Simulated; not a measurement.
Data:

```xyz
4
Lattice="5.1507 0.0000 0.0000 -2.5753 4.4606 0.0000 0.0000 0.0000 5.8571" Properties=species:S:1:pos:R:3 pbc="T T T"
Al     2.5753     1.4869     0.2018
Al     0.0000     2.9737     3.1304
Cl     2.5753     1.4869     3.4600
Cl     0.0000     2.9737     0.5315
```

No spin polarisation.

Calculations: plane-wave PAW DFT at the PBEsol level (unnamed code 420 eV), without spin-orbit coupling, earlier PAW set. Γ-centred 8×8×6 mesh, Fermi–Dirac width 0.05 eV.

Problem. Estimate the smallest direct gap.

Solution. 1.70 eV.

Problem. Estimate the band gap.

Solution. 1.66 eV.

Problem. What is the computed width of the top valence band?

Solution. 2.23 eV.

Whether these cells are dynamically stable was not tested. The cell was made from AlN by this change: N → Cl; the result is a hypothetical phase, not in the database extracts checked. AlCl changed shape or symmetry markedly on relaxing and may have left the parent's structure type.
